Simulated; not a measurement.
System: CsCl-type CsCl. Method: LDA (PAW).

Total energies, extrapolated to zero smearing (they compare only within this program, potentials and cutoff; free atoms with spin allowed, lowest state found):

```json
[
 {"system": "CsCl-type CsCl, relaxed", "energy (eV/atom)": "-3276.4900"},
 {"system": "free Cs atom", "energy (eV/atom)": "-5503.9927"},
 {"system": "free Cl atom", "energy (eV/atom)": "-1041.9904"}
]
```

Problem. Work out the cohesive energy per atom.

Solution. E_coh = [1 × (-5503.9927) + 1 × (-1041.9904)]/2 − (-3276.4900) = 3.50 eV/atom. The reference value is 3.33 ± 0.03 eV/atom (worked out here from tabulated enthalpies at 298 K, copied from a table, unchecked, brought to a static lattice with a Debye model, atoms in their spin–orbit ground levels; inputs from the CRC Handbook), a difference of +0.17 eV/atom.

The PAW data were made under PBE.

The program is an electronic-structure code.
